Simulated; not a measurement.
This concerns the energy of configuration A over configuration B. The value is E(A) − E(B).

Cell A: a stack of composition HfSi2As4 on the in-plane vectors of As (R-3m) (0001), but not a cut of that crystal, 7 atoms, hexagonal cell of 3.78 Å (12.4 Å²), symmetry P-3m1, 9.8 Å thick under 16 Å of vacuum, so it may be strained; planes from bottom to top: As | Si | As | Hf | As | Si | As; foreign atoms: Hf bound to 6 As at 2.67 Å; two times Si bound to 4 As at 2.31–2.42 Å; a model cell; spin state with PBE: run without spin, k-point mesh 9×9×1.
```
CELL_PARAMETERS angstrom
      3.78426     0.00000     0.00000
     -1.89213     3.27727     0.00000
      0.00000     0.00000    25.62111
ATOMIC_POSITIONS crystal
  Hf 0.33333 0.66667 0.50000
  As 0.66667 0.33333 0.56003
  Si 0.66667 0.33333 0.65034
  As 0.00000 0.00000 0.69085
  As 0.00000 0.00000 0.43997
  Si 0.00000 0.00000 0.34966
  As 0.66667 0.33333 0.30915
```

Cell B: a stack of composition HfSi2As4 on the in-plane vectors of As (R-3m) (0001), but not a cut of that crystal, 7 atoms, hexagonal cell of 3.78 Å (12.4 Å²), symmetry P-6m2, 9.8 Å thick under 16 Å of vacuum, so it may be strained; planes from bottom to top: As | Si | As | Hf | As | Si | As; foreign atoms: Hf bound to 6 As at 2.68 Å; two times Si bound to 4 As at 2.32–2.42 Å; a model cell; spin state with PBE: run without spin, k-point mesh 9×9×1.
```xyz
7
Lattice="3.7843 0.0000 0.0000 -1.8921 3.2773 0.0000 0.0000 0.0000 25.6211" Properties=species:S:1:pos:R:3 pbc="T T T"
Hf     0.0000     2.1848    12.8106
As     1.8921     1.0924    14.3622
Si     1.8921     1.0924    16.6851
As     0.0000     0.0000    17.7319
As     1.8921     1.0924    11.2589
Si     1.8921     1.0924     8.9360
As     0.0000     0.0000     7.8892
```

All numbers come from an electronic-structure code, plane waves with PAW, its PAW set soft_1, cutoff 420 eV, 500 eV for r2SCAN. The structures are at rest with PBE+D3(BJ), within the held lattices; other levels are single points on them. Neutral cells; Fermi-Dirac smearing of at most 0.05 eV in the solids, energies taken to zero width. The lattices are those relaxed with PBE+D3(BJ) or held as stated, so at other levels the solids can be strained, which adds to the spread. A dispersion term (D3(BJ), or D4 for r2SCAN) was computed beside these levels and is taken off wherever the name lacks it. Nuclei at rest; no vibrational terms. No structure search was made; lower ones may exist. Spin-orbit coupling is left out. Values are for these cell sizes. The state moves with the level: B is free of partly filled levels with r2SCAN but metallic or partly filled with PBE. The state moves with the level: B is free of partly filled levels with r2SCAN+D4 but metallic or partly filled with PBE. Cell A has symmetry P-3m1 and got no random move, so less symmetric positions, which may lie lower, weren't tried. Cell B has symmetry P-6m2 and got no random move, so less symmetric positions, which may lie lower, weren't tried.

**Question.** Estimate the value that PBE returns for this input.

**Answer.** -0.18 eV for A less B, so A lies lower.

**Question.** List the value at the remaining levels and say how far they part.

**Answer.** 
```tsv
Level	value (eV)	less PBE
PBE+D3(BJ)	-0.19	-0.01
r2SCAN	-0.16	0.02
r2SCAN+D4	-0.16	0.02
```

The levels span only 0.03 eV, too little to tell them apart.
